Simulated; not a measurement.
A structure of Pt-slab on Ru-slab (a run towards one local minimum of the spacing) (facing atoms over hollows or bridges; layers strained to one cell) off equilibrium:

```yaml
crystal:
  lattice:
    - [2.66752, 0.00000, 0.00000]
    - [-1.33376, 2.31014, 0.00000]
    - [0.00000, 0.00000, 33.46200]
  atoms:
    - { symbol: Ru, position: [0.33333, 0.66667, 0.26896] }
    - { symbol: Ru, position: [0.66667, 0.33333, 0.33277] }
    - { symbol: Ru, position: [0.33333, 0.66667, 0.39657] }
    - { symbol: Ru, position: [0.66667, 0.33333, 0.46037] }
    - { symbol: Pt, position: [0.33333, 0.66667, 0.52761] }
    - { symbol: Pt, position: [0.66667, 0.33333, 0.59542] }
    - { symbol: Pt, position: [0.00000, 0.00000, 0.66323] }
    - { symbol: Pt, position: [0.33333, 0.66667, 0.73104] }
```

Computed with PBE+D3(BJ) (plane waves to 420 eV, PAW). Scalar-relativistic, without spin–orbit coupling; the runs are not spin-polarised. Its k-point mesh 18×18×1, Fermi–Dirac width 0.05 eV. A dipole correction is on.

Q: What forces act on the atoms (eV/Å, in the order given)?

A: 
```csv
atom,Fx,Fy,Fz
Ru1,0.000,0.000,0.350
Ru2,0.000,0.000,-0.330
Ru3,0.000,0.000,0.214
Ru4,0.000,0.000,-0.438
Pt5,0.000,0.000,-0.818
Pt6,0.000,0.000,0.196
Pt7,0.000,0.000,-0.226
Pt8,0.000,0.000,1.051
```
